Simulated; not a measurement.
The structure below was relaxed with PBEsol, PAW, 420 eV (spin-orbit coupling left out).

```
CELL_PARAMETERS angstrom
      3.57561     0.00000     0.00000
      0.00000     3.57565     0.00000
      0.00000     0.00000    10.34341
ATOMIC_POSITIONS crystal
  Hf 0.00000 0.00000 0.87533
  Zr 0.00000 0.00000 0.37468
  Hf 0.50000 0.50000 0.12467
  Zr 0.50000 0.50000 0.62532
  O  0.00000 0.50000 0.97524
  O  0.00000 0.50000 0.47556
  O  0.00000 0.50000 0.22449
  O  0.00000 0.50000 0.72631
  O  0.50000 0.00000 0.02476
  O  0.50000 0.00000 0.52444
  O  0.50000 0.00000 0.27369
  O  0.50000 0.00000 0.77551
```

**Question.** Find the space group and the Wyckoff positions.

**Answer.** Space group Pmmn, origin choice 1 (No. 59); a = b = 3.576 Å, c = 10.343 Å, α = β = γ = 90.00°

```tsv
atom	site	symmetry	x	y	z
Hf	2a	mm2	0.0000	0.0000	0.8753
Zr	2a	mm2	0.0000	0.0000	0.3747
O	2b	mm2	0.5000	0.0000	0.0248
O	2b	mm2	0.0000	0.5000	0.4756
O	2b	mm2	0.0000	0.5000	0.2245
O	2b	mm2	0.5000	0.0000	0.2737
```

Each cell is one ordered arrangement of few atoms, which overstates ordering effects compared with a random alloy. Whether these cells are dynamically stable was not tested. The cell was made from HfO2 by this change: x(Zr) = 0.5, 12 atoms, Pmmn.
